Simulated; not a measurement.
Base system: SnTe in the rock salt structure (space group Fm-3m, No. 225).

```yaml
crystal:
  lattice:
    - [0.00000, 3.11741, 3.11741]
    - [3.11741, 0.00000, 3.11741]
    - [3.11741, 3.11741, 0.00000]
  atoms:
    - { symbol: Sn, position: [0.00000, 0.00000, 0.00000] }
    - { symbol: Te, position: [0.50000, 0.50000, 0.50000] }
```

Cartesian axes are those of the cell as printed.

The values are results of Kohn–Sham DFT with the LDA functional, run with PAW and 420 eV plane waves, without spin-orbit coupling, not measurements.

Before the change:

The shortest interatomic distance is 3.117 Å.

Modification: tensor shear ε_xy = +0.29 % (engineering shear γ = 0.0058), atoms relaxed at fixed cell.

What does the calculation give for the energy relative to the base after the change?

The energy stays essentially unchanged.

Estimate the effect on the stress.

The stress (xx, yy, zz, yz, xz, xy; compression positive) amounts to (0.00, 0.00, 0.00, 0.00, 0.00, -0.10) GPa.

Predict the new shortest interatomic distance.

The shortest interatomic distance stays 3.117 Å.

The base cell is relaxed to zero pressure; only the changed cell carries an imposed strain. No phonon test of stability was made.
